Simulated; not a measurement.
## rock-salt TiN (1 1 0) on alpha cristobalite (1 0 0), 1 Si on Ti sites at each interface (film strained to the substrate, faces as cut)

A periodic stack without vacuum, rock-salt TiN (1 1 0) on alpha cristobalite (1 0 0), 1 Si on Ti sites at each interface (film strained to the substrate, faces as cut): substrate slab Si10O22, film N18Ti16Si2, surface cells [[0, 1], [-1, 0]] and [[-1, 2], [-1, -1]], film strained by -3.5 and -2.3 %, faces O/O and NTi/NTi as cut (like faces can put a slab off its formula).

The start was prepared with a machine-learned potential, and the result is one local minimum, with the in-plane cell held and forces under 0.04 eV/Å; the film can end far from its bulk form.

Level of theory: PBE (plane waves to 420 eV, PAW). No spin–orbit coupling; the runs are not spin-polarised; PBE gaps are too small against experiment. Its k-point mesh 4×5×1, Fermi–Dirac width 0.05 eV.

| Quantity | Value |
|---|---|
| interface area | 36.1 Å² |
| period | 23.73 Å |
| gaps between the outermost planes at the two interfaces | 1.36 and 1.71 Å |
| O–Ti contacts across the interfaces within 1.22 times the sum of covalent radii | 5, mean 1.99 Å |
| O–Si contacts across the interfaces within 1.22 times the sum of covalent radii | 1, mean 1.75 Å |

```yaml
crystal:
  lattice:
    - [7.09935, 0.00035, 0.01556]
    - [-0.00043, 5.08288, 0.04272]
    - [-2.28956, -1.06410, 23.72182]
  atoms:
    - { symbol: Si, position: [0.90233, 0.94362, 0.09884] }
    - { symbol: Si, position: [0.65110, 0.44600, 0.09668] }
    - { symbol: O, position: [0.02812, 0.86242, 0.04724] }
    - { symbol: O, position: [0.72140, 0.74947, 0.09869] }
    - { symbol: O, position: [0.49188, 0.40525, 0.04334] }
    - { symbol: O, position: [0.82680, 0.24370, 0.08995] }
    - { symbol: O, position: [0.02019, 0.92941, 0.16046] }
    - { symbol: O, position: [0.56983, 0.39579, 0.15671] }
    - { symbol: Si, position: [0.96934, 0.97675, 0.31417] }
    - { symbol: Si, position: [0.43208, 0.35438, 0.20548] }
    - { symbol: Si, position: [0.72158, 0.47549, 0.31255] }
    - { symbol: Si, position: [0.18880, 0.85514, 0.20726] }
    - { symbol: O, position: [0.12288, 0.89708, 0.27063] }
    - { symbol: O, position: [0.78958, 0.77683, 0.30596] }
    - { symbol: O, position: [0.54129, 0.41586, 0.26758] }
    - { symbol: O, position: [0.89567, 0.27506, 0.30306] }
    - { symbol: O, position: [0.36865, 0.04694, 0.20212] }
    - { symbol: O, position: [0.06613, 0.96316, 0.37894] }
    - { symbol: O, position: [0.24931, 0.54871, 0.19791] }
    - { symbol: O, position: [0.66074, 0.44467, 0.37613] }
    - { symbol: Si, position: [0.03336, 0.00932, 0.52194] }
    - { symbol: Si, position: [0.49877, 0.40170, 0.41824] }
    - { symbol: Si, position: [0.78990, 0.49053, 0.52080] }
    - { symbol: Si, position: [0.25397, 0.89720, 0.41989] }
    - { symbol: O, position: [0.20703, 0.92119, 0.48604] }
    - { symbol: O, position: [0.86722, 0.78902, 0.51653] }
    - { symbol: O, position: [0.58885, 0.46286, 0.48276] }
    - { symbol: O, position: [0.94581, 0.28477, 0.49859] }
    - { symbol: O, position: [0.42573, 0.09836, 0.41108] }
    - { symbol: O, position: [0.10733, 0.06978, 0.58921] }
    - { symbol: O, position: [0.31982, 0.59795, 0.40557] }
    - { symbol: O, position: [0.75445, 0.42206, 0.58543] }
    - { symbol: N, position: [0.42985, 0.20845, 0.65159] }
    - { symbol: N, position: [0.77777, 0.91768, 0.65037] }
    - { symbol: N, position: [0.14870, 0.63934, 0.65136] }
    - { symbol: N, position: [0.13413, 0.10028, 0.70613] }
    - { symbol: N, position: [0.47162, 0.76211, 0.71234] }
    - { symbol: N, position: [0.79927, 0.42888, 0.70946] }
    - { symbol: N, position: [0.15950, 0.60632, 0.77562] }
    - { symbol: N, position: [0.48919, 0.27579, 0.77644] }
    - { symbol: N, position: [0.82790, 0.93786, 0.77579] }
    - { symbol: N, position: [0.84658, 0.45141, 0.83973] }
    - { symbol: N, position: [0.17872, 0.11790, 0.83992] }
    - { symbol: N, position: [0.51347, 0.78241, 0.83971] }
    - { symbol: N, position: [0.86814, 0.96370, 0.90730] }
    - { symbol: N, position: [0.20177, 0.62919, 0.90900] }
    - { symbol: N, position: [0.53404, 0.29352, 0.90676] }
    - { symbol: N, position: [0.58012, 0.85534, 0.96394] }
    - { symbol: N, position: [0.85932, 0.42439, 0.96323] }
    - { symbol: N, position: [0.21811, 0.13864, 0.96435] }
    - { symbol: Ti, position: [0.30161, 0.44149, 0.70862] }
    - { symbol: Ti, position: [0.62876, 0.09567, 0.71007] }
    - { symbol: Ti, position: [0.96917, 0.76093, 0.70986] }
    - { symbol: Si, position: [0.25023, 0.95992, 0.64757] }
    - { symbol: Ti, position: [0.62349, 0.58999, 0.65130] }
    - { symbol: Ti, position: [0.92036, 0.23930, 0.64634] }
    - { symbol: Ti, position: [0.01963, 0.77727, 0.84232] }
    - { symbol: Ti, position: [0.34108, 0.45544, 0.84182] }
    - { symbol: Ti, position: [0.68016, 0.11734, 0.83722] }
    - { symbol: Ti, position: [0.98571, 0.28148, 0.77255] }
    - { symbol: Ti, position: [0.32802, 0.93549, 0.77616] }
    - { symbol: Ti, position: [0.66343, 0.60136, 0.77482] }
    - { symbol: Si, position: [0.71614, 0.13876, 0.95413] }
    - { symbol: Ti, position: [0.06002, 0.82846, 0.97131] }
    - { symbol: Ti, position: [0.38426, 0.44832, 0.97061] }
    - { symbol: Ti, position: [0.70038, 0.62927, 0.90599] }
    - { symbol: Ti, position: [0.03425, 0.30527, 0.90574] }
    - { symbol: Ti, position: [0.36719, 0.95215, 0.90684] }
```
